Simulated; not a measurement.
A structure of GaS on GaS on GaS on GaS (facing atoms over hollows or bridges) off equilibrium:

```
CELL_PARAMETERS angstrom
      3.59134     0.00000     0.00000
     -1.79567     3.11019     0.00000
      0.00000     0.00000    45.86000
ATOMIC_POSITIONS crystal
  S  0.66667 0.33333 0.19625
  Ga 0.33333 0.66667 0.22002
  Ga 0.33333 0.66667 0.27366
  S  0.66667 0.33333 0.29743
  S  0.33333 0.66667 0.36502
  Ga 0.66667 0.33333 0.38879
  Ga 0.66667 0.33333 0.44243
  S  0.33333 0.66667 0.46620
  S  0.66667 0.33333 0.53380
  Ga 0.33333 0.66667 0.55757
  Ga 0.33333 0.66667 0.61121
  S  0.66667 0.33333 0.63498
  S  0.33333 0.66667 0.70257
  Ga 0.66667 0.33333 0.72634
  Ga 0.66667 0.33333 0.77998
  S  0.33333 0.66667 0.80375
```

Method: PBE+D3(BJ) (plane waves to 420 eV, PAW). Spin–orbit coupling is left out. Its k-point mesh 9×9×1, Fermi–Dirac width 0.01 eV. A dipole correction is on.

Q: What forces act on the atoms (eV/Å, in the order given)?

A: 
```json
[
 {"atom": "S1", "Fx": "0.000", "Fy": "0.000", "Fz": "-0.018"},
 {"atom": "Ga2", "Fx": "0.000", "Fy": "0.000", "Fz": "0.089"},
 {"atom": "Ga3", "Fx": "0.000", "Fy": "0.000", "Fz": "-0.053"},
 {"atom": "S4", "Fx": "0.000", "Fy": "0.000", "Fz": "-0.020"},
 {"atom": "S5", "Fx": "0.000", "Fy": "0.000", "Fz": "0.023"},
 {"atom": "Ga6", "Fx": "0.000", "Fy": "0.000", "Fz": "0.058"},
 {"atom": "Ga7", "Fx": "0.000", "Fy": "0.000", "Fz": "-0.057"},
 {"atom": "S8", "Fx": "0.000", "Fy": "0.000", "Fz": "-0.023"},
 {"atom": "S9", "Fx": "0.000", "Fy": "0.000", "Fz": "0.023"},
 {"atom": "Ga10", "Fx": "0.000", "Fy": "0.000", "Fz": "0.057"},
 {"atom": "Ga11", "Fx": "0.000", "Fy": "0.000", "Fz": "-0.058"},
 {"atom": "S12", "Fx": "0.000", "Fy": "0.000", "Fz": "-0.024"},
 {"atom": "S13", "Fx": "0.000", "Fy": "0.000", "Fz": "0.020"},
 {"atom": "Ga14", "Fx": "0.000", "Fy": "0.000", "Fz": "0.053"},
 {"atom": "Ga15", "Fx": "0.000", "Fy": "0.000", "Fz": "-0.089"},
 {"atom": "S16", "Fx": "0.000", "Fy": "0.000", "Fz": "0.018"}
]
```
